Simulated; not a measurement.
**CdSe, response to strain**

Base system: CdSe in the zinc blende structure (space group F-43m, No. 216).

```yaml
crystal:
  lattice:
    - [0.00000, 3.04079, 3.04079]
    - [3.04079, 0.00000, 3.04079]
    - [3.04079, 3.04079, 0.00000]
  atoms:
    - { symbol: Cd, position: [0.00000, 0.00000, 0.00000] }
    - { symbol: Se, position: [0.25000, 0.25000, 0.25000] }
```

Cartesian axes are those of the cell as printed.

Strains are applied to the cell and any free atomic positions relax; under biaxial strain the out-of-plane vector relaxes too.

Calculations: PBEsol, spin-orbit coupling left out.

Candidates:
(a) biaxial strain −1.67 %, plane normal [111], relaxed out of plane
(b) biaxial strain +0.42 %, plane normal [111], relaxed out of plane
(c) biaxial strain −2.08 %, plane normal [111], relaxed out of plane
(d) biaxial strain +2.50 %, plane normal [111], relaxed out of plane
(e) biaxial strain −1.25 %, plane normal [111], relaxed out of plane

Notes on the quantities. energy relative to the base: free energy F.

Q: Order them by energy relative to the base, highest first.

A: (d) biaxial strain +2.50 %, plane normal [111], relaxed out of plane (+9.2 meV/atom), (c) biaxial strain −2.08 %, plane normal [111], relaxed out of plane (+6.6 meV/atom), (a) biaxial strain −1.67 %, plane normal [111], relaxed out of plane (+4.3 meV/atom), (e) biaxial strain −1.25 %, plane normal [111], relaxed out of plane (+2.4 meV/atom), (b) biaxial strain +0.42 %, plane normal [111], relaxed out of plane (+0.3 meV/atom)

Whether these cells are dynamically stable was not tested.
